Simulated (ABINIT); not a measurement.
## Worked example: self-consistent single point of InO (P6_3mc, 4 atoms in the cell) in ABINIT

Method: LDA (PW92), norm-conserving pseudopotentials (PseudoDojo nc-sr-04 LDA standard) (plane waves; ABINIT 10.0.3).

The input file:

```
# InO, PseudoDojo nc-sr-04 LDA standard
pp_dirpath "./"
pseudos "In.upf, O.upf"
acell 3*1.0
rprim
         6.9727686749   -0.0000001226    0.0000000000
        -3.4863842312    6.0385948685    0.0000000000
         0.0000000000    0.0000000000   11.5010054753
natom 4
ntypat 2
znucl 49 8
typat 1 1 2 2
xred
         0.3333333333    0.6666666667    0.0007500000
         0.6666666667    0.3333333333    0.5007500000
         0.3333333333    0.6666666667    0.3742600000
         0.6666666667    0.3333333333    0.8742600000
ecut 1143 eV
ixc 7
occopt 3
tsmear 0.00367493
nband 25
kptopt 1
ngkpt 10 10 6
nshiftk 1
shiftk 0 0 0
nstep 50
tolvrs 1.0e-11
prtwf 0
prtden 0
prtvol 1
enunit 2
```

Output, abridged:

```
 Symmetries : space group P6_3 m c (#186); Bravais hP (primitive hexag.)

 -outvars: echo values of preprocessed input variables --------
            acell      1.0000000000E+00  1.0000000000E+00  1.0000000000E+00 Bohr
             ecut      4.20044789E+01 Hartree
           enunit           2
              ixc           7
         kptrlatt       10    0    0      0   10    0      0    0    6
          kptrlen      6.90060329E+01
            natom           4
            nband          25
            ngfft          45      45      72
             nkpt          56
            nstep          50
             nsym          12
           ntypat           2
           occopt           3
            rprim      6.9727686749E+00 -1.2260000000E-07  0.0000000000E+00
                      -3.4863842312E+00  6.0385948685E+00  0.0000000000E+00
                       0.0000000000E+00  0.0000000000E+00  1.1501005475E+01
          spgroup         186
           tolvrs      1.00000000E-11
           tsmear      3.67493000E-03 Hartree
            typat      1  1  2  2
             xred      3.3333333333E-01  6.6666666667E-01  7.5000000000E-04
                       6.6666666667E-01  3.3333333333E-01  5.0075000000E-01
                       3.3333333333E-01  6.6666666667E-01  3.7426000000E-01
                       6.6666666667E-01  3.3333333333E-01  8.7426000000E-01
            znucl       49.00000    8.00000

== DATASET  1 ==================================================================

 Exchange-correlation functional for the present dataset will be:
  LDA: Perdew-Wang 92 LSD fit to Ceperley-Alder data - ixc=7
 Citation for XC functional:
  J.P.Perdew and Y.Wang, PRB 45, 13244 (1992)

 Real(R)+Recip(G) space primitive vectors, cartesian coordinates (Bohr,Bohr^-1):
 R(1)=  6.9727687 -0.0000001  0.0000000  G(1)=  0.1434151  0.0828007  0.0000000
 R(2)= -3.4863842  6.0385949  0.0000000  G(2)=  0.0000000  0.1656014  0.0000000
 R(3)=  0.0000000  0.0000000 11.5010055  G(3)=  0.0000000  0.0000000  0.0869489
 Unit cell volume ucvol=  4.8425817E+02 bohr^3
 Angles (23,13,12)=  9.00000000E+01  9.00000000E+01  1.20000000E+02 degrees

 getcut: wavevector=  0.0000  0.0000  0.0000  ngfft=  45  45  72
         ecut(hartree)=     42.004   => boxcut(ratio)=   2.14577

12 -1012 2 -1 1894                            pspcod,pspxc,lmax,lloc,mmax
     nproj     2     2     2

12 -1012 2 -1 926                             pspcod,pspxc,lmax,lloc,mmax
     nproj     2     2     1

   2.39537944E+03                                ecore*ucvol(ha*bohr**3)

 newkpt: prtvol=0 or 1, do not print more k-points.
_setup2: Arith. and geom. avg. npw (full set) are    6296.795    6296.786

--- !BeginCycle
solver: {iscf: 7, nstep: 50, nline: 4, wfoptalg: 0, }
tolerances: {tolvrs: 1.00E-11, }
...

     iter   Etot(hartree)      deltaE(h)  residm     vres2
 ETOT  1  -164.60221947632    -1.646E+02 4.930E-01 1.495E+03
 ETOT  2  -164.90024021705    -2.980E-01 7.027E-02 2.778E+03
 ETOT  3  -165.47836617078    -5.781E-01 8.841E-03 1.113E+02
 ETOT  4  -165.49790823630    -1.954E-02 5.509E-03 7.117E+00
 ETOT  5  -165.49917460501    -1.266E-03 6.886E-04 1.785E-01
 ETOT  6  -165.49921578978    -4.118E-05 7.387E-04 5.396E-03
 ETOT  7  -165.49921684288    -1.053E-06 2.554E-04 1.929E-04
 ETOT  8  -165.49921686355    -2.067E-08 2.328E-04 3.253E-05
 ETOT  9  -165.49921686772    -4.169E-09 2.032E-04 1.391E-06
 ETOT 10  -165.49921686784    -1.179E-10 1.935E-04 6.833E-08
 ETOT 11  -165.49921686785    -1.239E-11 1.489E-04 2.519E-10
 ETOT 12  -165.49921686786    -1.450E-12 1.453E-04 9.433E-12

 At SCF step   12       vres2   =  9.43E-12 < tolvrs=  1.00E-11 =>converged.

 Cartesian components of stress tensor (hartree/bohr^3)
  sigma(1 1)=  2.34975169E-04  sigma(3 2)=  0.00000000E+00
  sigma(2 2)=  2.34975169E-04  sigma(3 1)=  0.00000000E+00
  sigma(3 3)=  2.30107823E-04  sigma(2 1)= -1.30278790E-13

 ----iterations are completed or convergence reached----

 reduced coordinates (array xred) for    4 atoms
       0.333333333333      0.666666666667      0.000750000000
       0.666666666667      0.333333333333      0.500750000000
       0.333333333333      0.666666666667      0.374260000000
       0.666666666667      0.333333333333      0.874260000000
 cartesian forces (eV/Angstrom) at end:
    1     -0.00000000000000     0.00000000000000    -0.02996579796658
    2      0.00000000000000    -0.00000000000000    -0.02996579796658
    3     -0.00000000000000     0.00000000000000     0.02996579796658
    4      0.00000000000000    -0.00000000000000     0.02996579796658
 frms,max,avg= 1.7300762E-02 2.9965798E-02   0.000E+00  0.000E+00 -3.654E-06 e/A
 length scales=  1.000000000000  1.000000000000  1.000000000000 bohr
              =  0.529177208590  0.529177208590  0.529177208590 angstroms
 Fermi (or HOMO) energy (hartree) =   0.20055   Average Vxc (hartree)=  -0.39246
 Eigenvalues (hartree) for nkpt=  56  k points:
 kpt#   1, nband= 25, wtk=  0.00167, kpt=  0.0000  0.0000  0.0000 (reduced coord)
  -0.50517   -0.49951   -0.35118   -0.35035   -0.35035   -0.34878   -0.34878   -0.34384
  -0.34384   -0.34053   -0.34053   -0.32869   -0.07728    0.03027    0.04743    0.04743
   0.06269    0.06485    0.06485    0.17106    0.28930    0.44390    0.44390    0.45383
   0.47024
      occupation numbers for kpt#   1
   2.00000    2.00000    2.00000    2.00000    2.00000    2.00000    2.00000    2.00000
   2.00000    2.00000    2.00000    2.00000    2.00000    2.00000    2.00000    2.00000
   2.00000    2.00000    2.00000    1.99935    0.00000    0.00000    0.00000    0.00000
   0.00000
 prteigrs : prtvol=0 or 1, do not print more k-points.

 Fermi (or HOMO) energy (eV) =   5.45726   Average Vxc (eV)= -10.67947
 Eigenvalues (   eV  ) for nkpt=  56  k points:
 kpt#   1, nband= 25, wtk=  0.00167, kpt=  0.0000  0.0000  0.0000 (reduced coord)
 -13.74637  -13.59237   -9.55602   -9.53361   -9.53361   -9.49090   -9.49090   -9.35642
  -9.35642   -9.26641   -9.26641   -8.94418   -2.10295    0.82356    1.29071    1.29071
   1.70579    1.76462    1.76462    4.65474    7.87236   12.07917   12.07917   12.34929
  12.79592
 prteigrs : prtvol=0 or 1, do not print more k-points.

--- !EnergyTerms
comment             : Components of total free energy in Hartree
kinetic             :  1.05421832884127E+02
hartree             :  3.91066520641176E+01
xc                  : -4.76009482529184E+01
Ewald energy        : -1.07527119016857E+02
psp_core            :  4.94649256785839E+00
local_psp           : -1.24969877235187E+02
non_local_psp       : -3.48744176390643E+01
internal            : -1.65497384627923E+02
'-kT*entropy'       : -1.83223993194364E-03
total_energy        : -1.65499216867855E+02
total_energy_eV     : -4.50346271872059E+03
band_energy         : -8.47746884115274E+00
...

-Cartesian components of stress tensor (GPa)         [Pressure= -6.8655E+00 GPa]
- sigma(1 1)=  6.91320697E+00  sigma(3 2)=  0.00000000E+00
- sigma(2 2)=  6.91320697E+00  sigma(3 1)=  0.00000000E+00
- sigma(3 3)=  6.77000476E+00  sigma(2 1)= -3.83293368E-09

 Calculation completed.
```

The run converged in 12 iterations.

The starting cell comes from a database of computed structures (which also holds hypothetical and non-ambient phases and stackings), without a prior relaxation at this level. With a pressure of about -7 GPa the cell is away from its equilibrium volume at this level. The run gives no clean gap (levels at the Fermi energy touch, overlap or are partly filled at this smearing), which alone does not show that the compound is a metal.

Cost on one core of a shared machine: roughly 4 min.
